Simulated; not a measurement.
Take SnO in the litharge type structure (space group P4/nmm, No. 129; a = 3.837 Å, c = 4.759 Å; layered, stacked along the Cartesian z axis) as the base. Axes: x, y, z lie along a, b, c of the conventional cell.

Calculations: PBE-D3(BJ), scalar-relativistic without spin-orbit coupling.

Strains are applied to the cell and any free atomic positions relax.

One change was made to it. Results:

```json
[
 {"quantity": "band gap", "base": "zero", "after": "zero"},
 {"quantity": "largest internal atomic displacement", "base": "–", "after": "0.011 Å"},
 {"quantity": "shortest interatomic distance", "base": "2.241 Å", "after": "2.240 Å"},
 {"quantity": "energy relative to the base (free energy F)", "base": "0 meV/atom", "after": "+0.2 meV/atom"}
]
```

Q: Which change produced these results?
(A) uniaxial strain ε_zz = +4.02 %
(B) isotropic strain −3.61 %
(C) isotropic strain +1.18 %
(D) tensor shear ε_yz = −0.62 %

A: D, tensor shear ε_yz = −0.62 %. For comparison, the energy relative to the base in the other runs: isotropic strain +1.18 % gives +3.3 meV/atom; uniaxial strain ε_zz = +4.02 % gives +3.0 meV/atom; isotropic strain −3.61 % gives +34 meV/atom.

No phonon test of stability was made. The final runs are not spin-polarised. A zero or small gap of SnO can be the functional's error rather than a property of the material.
